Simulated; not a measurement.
## PbTiO3, point defects

Base system: a 20-atom supercell of PbTiO3 (space group P4mm, No. 99; a = 3.859 Å, c = 4.269 Å) at its relaxed geometry.

One neutral defect a cell, atoms relaxed at fixed cell.

The values are results of an electronic-structure code, PBEsol, PAW, cutoff 420 eV, without spin-orbit coupling, earlier PAW set, not measurements.

```csv
change,gap of the supercell,total moment of the cell,largest displacement of a host atom from its site in the perfect cell
perfect supercell,1.71 eV,–,–
"Pb on a Ti site (antisite), symmetric start",1.63 eV,0.0 μB,0.22 Å
"Ti on a Pb site (antisite), symmetric start",zero,1.3 μB,0.08 Å
"O vacancy, symmetric start",zero,0.0 μB,0.43 Å
Li interstitial (started 1.94 Å from the nearest host atom),zero,0.3 μB,0.32 Å
```

The magnetic state is the one reached from the starting moments; the real material's order can differ, and small cells can't hold many antiferromagnetic ones. In so small a cell the defect repeats every few ångströms: this is an ordered compound, not a dilute defect. A case with no gap was solved on a k-mesh chosen for an insulator, which is coarse for it. Defects with a symmetric start kept the site's symmetry and may sit on a saddle; the others started slightly shaken. Spin-orbit coupling, missing from the scalar runs, can matter with Pb. Starting moments died away, wholly or in part, for Pb on a Ti site (antisite), O vacancy and Li interstitial (started 1.94 Å from the nearest host atom); another magnetic solution may exist. No Hubbard U is applied, and correlation can decide whether such a compound is a metal. Spin-polarised in the final run: Pb on a Ti site (antisite), Ti on a Pb site (antisite), O vacancy and Li interstitial (started 1.94 Å from the nearest host atom); the other runs are not.
